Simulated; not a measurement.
Surface: Ru(0001), 3x3 cell, 3 layers, lowest layer fixed; cell 8.1 x 8.1 Å at 60°; about 4 Å thick over the host's atoms, 9 atoms held. The numbers are results of PBE-D3(BJ) (plane waves to 420 eV, PAW), not measurements. Sampling: 4x4x1 k points. The slab states were run without spin polarisation. A thicker slab, a larger cell or a denser mesh can move such energies by a tenth of an eV or more. Barriers come from a climbing-image nudged elastic band between relaxed ends, or a saddle search from its top (force threshold 0.05 eV/Å), without zero-point or thermal terms. The saddle order is not shown. The ends were relaxed from one prepared geometry each.

Step: the adsorbed fragment of CF2 loses a further F. It starts from the product of an earlier step (CF2 dissociates at its C-F bond, F on Ru and C on Ru (to a Ru site 2.7 Å from the first)). Bonds to break: C(a0)-F(a2). Bonds to form or keep: Ru(3)-F(a2).

Relaxed start, atoms near the reaction:

```
atom     x (Å)   y (Å)  z (Å)
------  ------  ------  -----
Ru(0)   -0.041   0.012  5.209
Ru(1)    2.695   1.556  3.088
Ru(3)    1.348   2.392  5.143
Ru(4)    4.050   3.897  3.063
Ru(5)    1.350   2.338  1.000
Ru(6)    2.645   4.664  5.132
Ru(7)    1.350  -0.774  3.085
Ru(9)    2.743   0.016  5.212
Ru(12)   4.051   2.332  5.133
Ru(13)  -1.352   3.896  3.065
Ru(15)   1.348  -2.383  5.231
Ru(19)   0.003   1.557  3.090
Ru(21)  -1.351   2.333  5.137
Ru(22)   1.350   3.896  3.063
Ru(24)   0.053   4.664  5.132
C(a0)    1.354  -0.751  6.433
F(a1)    1.346  -3.953  6.831
F(a2)    1.352  -0.790  7.769
```

Predict the barrier and the reaction energy of this step.

Barrier 1.11 eV forward and 1.19 eV back, reaction energy -0.07 eV (the top comes from a saddle search started at the highest image of an unfinished band).

How long are the bonds that change, at the top of the path?


```tsv
pair	start (Å)	top (Å)	end (Å)
Ru(3)-F(a2)	4.13	3.55	2.25
C(a0)-F(a2)	1.34	1.81	4.64
```
